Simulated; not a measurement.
Take NaF in the rock salt structure (space group Fm-3m, No. 225) as the base.

```
NaF
1.0
    0.00000     2.35059     2.35059
    2.35059     0.00000     2.35059
    2.35059     2.35059     0.00000
Na F
1 1
Direct
  0.00000   0.00000   0.00000
  0.50000   0.50000   0.50000
```

Cartesian axes are those of the cell as printed.

Computed with DFT with PBE, PAW potentials and a 420 eV plane-wave cutoff, no spin-orbit coupling.

Strains are applied to the cell and any free atomic positions relax; under biaxial strain the out-of-plane vector relaxes too.

One change was made to it. Results:

The band gap grows by 0.13 eV (6.09 eV → 6.22 eV); the pressure (mean of the normal stresses, compression positive) goes from zero to 1.63 GPa; the valence-band top at Γ (three highest levels, from the VBM) goes from 0.00, 0.00, 0.00 eV to 0.00, 0.00, -0.12 eV; the energy increases by 4.8 meV/atom.

Q: Name the change that was made.
(A) biaxial strain −0.42 %, plane normal [111], relaxed out of plane
(B) biaxial strain −2.50 %, plane normal [111], relaxed out of plane
(C) biaxial strain +1.67 %, plane normal [111], relaxed out of plane
(D) biaxial strain +2.50 %, plane normal [111], relaxed out of plane

A: B, biaxial strain −2.50 %, plane normal [111], relaxed out of plane. For comparison, the band gap in the other runs: biaxial strain +1.67 %, plane normal [111], relaxed out of plane gives 5.93 eV; biaxial strain −0.42 %, plane normal [111], relaxed out of plane gives 6.11 eV; biaxial strain +2.50 %, plane normal [111], relaxed out of plane gives 5.85 eV.

Semilocal Kohn–Sham gaps tend to fall short of experiment. Whether these cells are dynamically stable was not tested.
